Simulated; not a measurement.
Start from LiF in the rock salt structure (space group Fm-3m, No. 225).

```xyz
2
Lattice="0.0000 2.0341 2.0341 2.0341 0.0000 2.0341 2.0341 2.0341 0.0000" Properties=species:S:1:pos:R:3 pbc="T T T"
Li     0.0000     0.0000     0.0000
F      2.0341     2.0341     2.0341
```

Calculations: PBE/PAW, scalar-relativistic without spin-orbit coupling.

Before the change:

The gap between the host's bands comes out as 8.83 eV.

The change: 0.0337 holes added to each cell, a density of 2.0×10^21 cm⁻³, with a uniform compensating background at fixed cell and a 300 K Fermi–Dirac width.

Estimate the effect on the gap between the host's bands and Fermi level from band edge.

The gap between the host's bands goes up by 0.11 eV to 8.94 eV; the Fermi level relative to the doped band's edge (positive inside the band; to 0.05 eV) is 0.00 eV.

Carriers are added with a uniform compensating background; total energy and stress of such cells depend on the potential's zero and are not compared; many-body gap narrowing is missing at this level. The runs are not spin-polarised, though holes in flat F 2p bands may polarise; neither this nor stability against distortions was tested.
